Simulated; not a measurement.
# Effect of isotropic strain +4.99 % on TiB2

The reference is TiB2 (space group P6/mmm, No. 191; a = 3.017 Å, c = 3.185 Å).

Perturbation: the cell is scaled by 1.0499 in all directions, atoms relaxed at fixed cell.

Computed with PBEsol (PAW, no SOC). Γ-centred 13×13×10 mesh, Fermi–Dirac width 0.05 eV.

- Volume per atom: 9.69 Å³ (base 8.37 Å³)
- Shortest interatomic distance: 1.829 Å (base 1.742 Å)
- Energy relative to the base (free energy F): +137 meV/atom
- Pressure (mean of the normal stresses, compression positive): -29.5 GPa (base 0.0 GPa)
- Band gap: zero (base zero)

Final structure:

```
CELL_PARAMETERS angstrom
      3.16795     0.00000     0.00000
     -1.58397     2.74352     0.00000
      0.00000     0.00000     3.34401
ATOMIC_POSITIONS crystal
  Ti 0.00000 0.00000 0.00000
  B  0.33333 0.66667 0.50000
  B  0.66667 0.33333 0.50000
```

Cost of the whole job for the changed cell (relaxation, final SCF and bands): around 7 core-seconds (rough).

No phonon test of stability was made. All final runs are without spin polarisation.
